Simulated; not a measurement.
Subject: the energy of one form of BN over another. The value is E(A) − E(B), in meV per atom.

A: BN (wurtzite, P6₃mc), 4 atoms in the cell, k-point mesh 18×18×8 on the run's own vectors.
```
BN
1.0
    2.54166     0.00000     0.00000
   -1.27083     2.20114     0.00000
    0.00000     0.00000     4.20360
B N
2 2
Cartesian
  1.27083   0.73371   4.20259
  0.00000   1.46743   2.10079
  1.27083   0.73371   2.62826
  0.00000   1.46743   0.52646
```

B: BN (P6₃/mmc), 4 atoms in the cell; flat layers in a hypothetical stacking, with N over N and B over the hollows of the next layer, not the B-over-N stacking of ordinary h-BN, which has the same space group, k-point mesh 18×18×6 on the run's own vectors.
```
CELL_PARAMETERS angstrom
      2.50580     0.00000     0.00000
     -1.25290     2.17009     0.00000
      0.00000     0.00000     7.10263
ATOMIC_POSITIONS crystal
  B  0.66667 0.33333 0.75000
  B  0.33333 0.66667 0.25000
  N  0.00000 0.00000 0.75000
  N  0.00000 0.00000 0.25000
```

Computed with an electronic-structure code (plane waves, PAW), the program's default PAW set, cutoff 420 eV, 500 eV for r2SCAN. The structures are at rest with PBE+D3(BJ); other levels are single points on them. HSE06 runs on coarser k-point meshes, mended by the PBE difference between the two meshes. Neutral cells; Fermi-Dirac smearing of at most 0.05 eV in the solids, energies taken to zero width. The lattices are those relaxed with PBE+D3(BJ), so at other levels the solids can be strained, which adds to the spread. A dispersion term (D3(BJ), or D4 for r2SCAN) was computed beside these levels and is taken off wherever the name lacks it. Static lattices, no vibrational contributions.

**Question.** What is the computed value (HSE06)?

**Answer.** 48 meV/atom for A less B, so BN (P6₃/mmc) (B) lies lower.

**Question.** List the value at the remaining levels and say how far they part.

**Answer.** 
| Method | value (meV/atom) | less HSE06 |
|---|---|---|
| PBE | 84 | 36 |
| r2SCAN | 69 | 21 |
| r2SCAN+D4 | 36 | -12 |

The levels span 48 meV/atom, from r2SCAN+D4 (36) to PBE (84).

The program is a code for electronic structure.
